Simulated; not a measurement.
## SnTe, response to strain

Take SnTe in the rock salt structure (space group Fm-3m, No. 225; a = 6.409 Å) as the base. Axes: x, y, z lie along the cube axes.

Strains are applied to the cell and any free atomic positions relax; under biaxial strain the out-of-plane vector relaxes too; under stress the whole cell relaxes.

Method: DFT with PBE, PAW potentials and a 420 eV plane-wave cutoff, without spin-orbit coupling, earlier PAW set.

Notes on the quantities. energy relative to the base: free energy F.

```json
[
 {"change": "base", "energy relative to the base": "0 meV/atom", "space group": "Fm-3m (No. 225)", "band gap": "0.05 eV", "shortest interatomic distance": "3.205 Å"},
 {"change": "biaxial strain −4.18 %, plane normal [001], relaxed out of plane", "energy relative to the base": "?", "space group": "I4/mmm (No. 139)", "band gap": "zero", "shortest interatomic distance": "?"},
 {"change": "biaxial strain −0.90 %, plane normal [001], relaxed out of plane", "energy relative to the base": "?", "space group": "I4/mmm (No. 139)", "band gap": "zero", "shortest interatomic distance": "3.176 Å"},
 {"change": "isotropic strain +5.32 %", "energy relative to the base": "+89 meV/atom", "space group": "Fm-3m (No. 225)", "band gap": "0.42 eV", "shortest interatomic distance": "3.375 Å"},
 {"change": "uniaxial strain ε_zz = +2.01 %", "energy relative to the base": "+4.4 meV/atom", "space group": "I4/mmm (No. 139)", "band gap": "0.09 eV", "shortest interatomic distance": "3.205 Å"},
 {"change": "uniaxial strain ε_zz = +2.79 %", "energy relative to the base": "+8.1 meV/atom", "space group": "I4/mmm (No. 139)", "band gap": "0.09 eV", "shortest interatomic distance": "3.205 Å"},
 {"change": "tensor shear ε_yz = +1.80 %", "energy relative to the base": "?", "space group": "Immm (No. 71)", "band gap": "zero", "shortest interatomic distance": "3.205 Å"},
 {"change": "uniaxial stress, 5 GPa tension along x", "energy relative to the base": "+41 meV/atom", "space group": "I4/mmm (No. 139)", "band gap": "zero", "shortest interatomic distance": "3.196 Å"},
 {"change": "uniaxial stress, 3 GPa tension along x", "energy relative to the base": "+11 meV/atom", "space group": "I4/mmm (No. 139)", "band gap": "0.08 eV", "shortest interatomic distance": "3.201 Å"},
 {"change": "uniaxial stress, 3 GPa compression along z", "energy relative to the base": "+6.6 meV/atom", "space group": "I4/mmm (No. 139)", "band gap": "zero", "shortest interatomic distance": "3.132 Å"}
]
```

What belongs in the blanks?


- biaxial strain −4.18 %, plane normal [001], relaxed out of plane, energy relative to the base: +50 meV/atom
- biaxial strain −4.18 %, plane normal [001], relaxed out of plane, shortest interatomic distance: 3.071 Å
- biaxial strain −0.90 %, plane normal [001], relaxed out of plane, energy relative to the base: +2.1 meV/atom
- tensor shear ε_yz = +1.80 %, energy relative to the base: +2.2 meV/atom

Spin-orbit coupling, missing from the scalar runs, can matter with Te. Stability under load was not tested beyond the relaxation. All final runs are without spin polarisation. Gaps under 0.05 eV, about the width of the smearing, are given as zero. A zero or small gap of SnTe can be the functional's error rather than a property of the material.
